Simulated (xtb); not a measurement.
xtb 6.7.1, GFN2-xTB: Mo(NtBu)(S)(OMe)(NMe2) (C[O][Mo](=[S])(=[N]C(C)(C)C)[N](C)C), 30 atoms. The geometry is a generated start, not checked to be a minimum at this level.

```
Quantity                  Result
-----------------  -------------
run flags                 --grad
method                  GFN2-xTB
--acc                1 (default)
--etemp (K)        300 (default)
basis functions               78
valence electrons             74
```

```xyz
30

Mo     0.9083     0.2687     0.6423
N     -0.5403    -0.4065    -0.0180
C     -1.6512    -1.2394    -0.2527
C     -1.3401    -2.5975     0.4054
C     -2.8995    -0.6249     0.4043
C     -1.8848    -1.4307    -1.7611
H     -2.1717    -3.2873     0.2873
H     -0.4481    -3.0266    -0.0520
H     -1.1462    -2.4385     1.4664
H     -3.7476    -1.3001     0.3241
H     -2.6857    -0.4293     1.4541
H     -3.1471     0.3176    -0.0794
H     -2.7184    -2.1061    -1.9345
H     -2.1027    -0.4723    -2.2267
H     -0.9891    -1.8431    -2.2213
S      0.6970     0.2586     2.7997
O      2.4819    -0.4746     0.2550
C      3.5194    -1.3172    -0.0829
H      3.1807    -2.3650    -0.0606
H      3.8841    -1.0830    -1.0949
H      4.3508    -1.1976     0.6281
N      0.8756     2.1138     0.1674
C     -0.0777     2.9627    -0.5059
C      1.9466     2.8888     0.7548
H     -0.4921     3.7069     0.1895
H      0.3915     3.5014    -1.3405
H     -0.8899     2.3431    -0.8910
H      2.4401     3.5162    -0.0007
H      1.5632     3.5470     1.5495
H      2.6930     2.2149     1.1944
```

Charge 0 and multiplicity 1 are set for this test and not shown to be the ground state.

One run each on 1 thread. Values of broydamp tried: 0.02, 0.05, 0.1, 0.2, 0.4 (default), 0.6, 0.8, 1.

Q: How does the count of SCC iterations change with broydamp, and where is it least?

A: Fewest SCC iterations, within one of each other: 0.1 with 18, 0.2 with 17, 0.4 (default) with 18, 0.6 with 18. The count rises to 27 at 0.02. All converge to one solution.

```
broydamp       SCC iterations            end
-------------  --------------  -------------
0.02                       27  same solution
0.05                       22  same solution
0.1                        18  same solution
0.2                        17  same solution
0.4 (default)              18  same solution
0.6                        18  same solution
0.8                        20  same solution
1                          19  same solution
```
